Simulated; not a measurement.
## (Ga,Al)2O3: AlGa3O6

A 20-atom cell of (Ga,Al)2O3 started in the beta-gallia structure, site fractions Ga 0.750, Al 0.250, short-range order +0.17 in the first shell of the mixed sites (0 is random, a negative value favours unlike neighbours), space group P2_1/m at the end, an ordered arrangement that its symmetry holds. Both Al atoms sit on octahedral sites, while four of the six Ga atoms are tetrahedral. The longer mean Al–O bond reflects this coordination, not a larger Al ion.

The mixing enthalpy is taken against the end members in the beta-gallia type (which need not be the stable form of Al2O3), relaxed in the same cell and mesh.

These are PBE (plane waves to 420 eV, PAW) values and carry that method's errors. No spin–orbit coupling; PBE gaps are too small against experiment. Its k-point mesh 7×2×4, Fermi–Dirac width 0.01 eV.

```
Item                                                                                               Value
----------------------------------------------------------  --------------------------------------------
volume per atom                                                                                 10.58 Å³
Ga–O bonds                                                  1.931 Å on average, from 1.854 to 2.089 (28)
Al–O bonds                                                  1.957 Å on average, from 1.875 to 2.048 (12)
mixing enthalpy per site of the mixed sublattice                                                  -3 meV
departure of the mean lattice parameter from Vegard's line                                        -0.2 %
PBE gap over the mesh and listed points off it                                                   2.43 eV
```

```
CELL_PARAMETERS angstrom
      0.00000    -3.03622     0.00000
     11.95401     0.00000    -2.95015
     -0.00757     0.00000     5.83082
ATOMIC_POSITIONS crystal
  Ga 0.00000 0.09664 0.80296
  Ga 0.50000 0.58428 0.78857
  Ga 0.00000 0.91572 0.21143
  Ga 0.50000 0.40336 0.19704
  Ga 0.00000 0.65662 0.31143
  Al 0.50000 0.16176 0.32109
  Al 0.00000 0.33824 0.67891
  Ga 0.50000 0.84338 0.68857
  O  0.00000 0.16650 0.12317
  O  0.50000 0.66156 0.10349
  O  0.00000 0.83844 0.89651
  O  0.50000 0.33350 0.87683
  O  0.00000 0.17699 0.56240
  O  0.50000 0.67205 0.56340
  O  0.00000 0.82795 0.43660
  O  0.50000 0.32301 0.43760
  O  0.00000 0.49227 0.25272
  O  0.50000 0.00520 0.26368
  O  0.00000 0.49480 0.73632
  O  0.50000 0.00773 0.74728
```
